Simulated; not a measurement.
Starting structure for Ni on the 1x1 (101) surface of anatase TiO2 (cut with top plane O), one in a 2x1 cell, started at the site 'bridge O-O (span 2.8 Å)'.

Host crystal: anatase TiO2, with a band gap (PBE, scalar-relativistic without spin-orbit coupling).

```
CELL_PARAMETERS angstrom
      7.59752     0.00000     0.00000
      1.89938     5.20899     0.00000
      0.00000     0.00000    28.50000
ATOMIC_POSITIONS crystal
  O  0.14089 0.43645 0.33526
  O  0.64089 0.43645 0.33526
  Ti 0.06428 0.74287 0.36727
  Ti 0.56428 0.74287 0.36727
  O  0.28898 0.84409 0.35911
  O  0.78898 0.84409 0.35911
  O  0.46828 0.12690 0.38395
  O  0.96828 0.12690 0.38395
  Ti 0.19890 0.20438 0.38398
  Ti 0.69890 0.20438 0.38398
  O  0.11103 0.55589 0.41952
  O  0.61103 0.55589 0.41952
  O  0.21927 0.12291 0.45736
  O  0.71927 0.12291 0.45736
  Ti 0.13521 0.45918 0.48977
  Ti 0.63521 0.45918 0.48977
  O  0.36508 0.53967 0.49123
  O  0.86508 0.53967 0.49123
  O  0.04246 0.83018 0.50877
  O  0.54246 0.83018 0.50877
  Ti 0.27233 0.91067 0.51023
  Ti 0.77233 0.91067 0.51023
  O  0.18826 0.24694 0.54264
  O  0.68826 0.24694 0.54264
  O  0.29651 0.81396 0.58048
  O  0.79651 0.81396 0.58048
  Ti 0.20863 0.16547 0.61602
  Ti 0.70863 0.16547 0.61602
  O  0.43926 0.24295 0.61605
  O  0.93926 0.24295 0.61605
  O  0.11856 0.52576 0.64089
  O  0.61856 0.52576 0.64089
  Ti 0.34325 0.62698 0.63273
  Ti 0.84325 0.62698 0.63273
  O  0.26665 0.93341 0.66474
  O  0.76665 0.93341 0.66474
  Ni 0.19260 0.72958 0.72790
```

Level of theory: PBE (plane waves to 420 eV, PAW).

Model: 37-atom slab, 9.4 Å thick at the start under the adsorbate (thin: gaps and levels are the slab's own), 3x4x1 mesh, Fermi-Dirac 0.01 eV, dipole correction, 14 atoms held, the rest relaxed; no symmetry held; spin-polarised, no spin-orbit, no U, no dispersion correction. Held atoms (counted from 1): 1, 2, 3, 4, 5, 6, 7, 8, 9, 10, 11, 12, 13, 14.

Which atoms move most when this structure relaxes, how far, and what energy is gained?

the energy falls by 2.28 eV. The run ends with a moment of 0.0 μB a cell. At the end it is bonded to 2 O + 4 Ti. In PBE it is, or lies within 0.03 eV of, the lowest of the starts that converged. Moves over a fifth of the largest (Å, atoms counted from 1):

```tsv
atom	Δx	Δy	Δz
Ni37	-0.91	1.18	-1.71
```

Path of the relaxation:

```
step  E − E_final (eV)  largest force component (eV/Å)
----  ----------------  ------------------------------
1                2.281                           1.403
4                1.282                           1.157
7                1.162                           0.242
10               0.800                           0.773
14               0.408                           0.294
17               0.067                           0.340
20               0.006                           0.225
23               0.000                           0.020
```
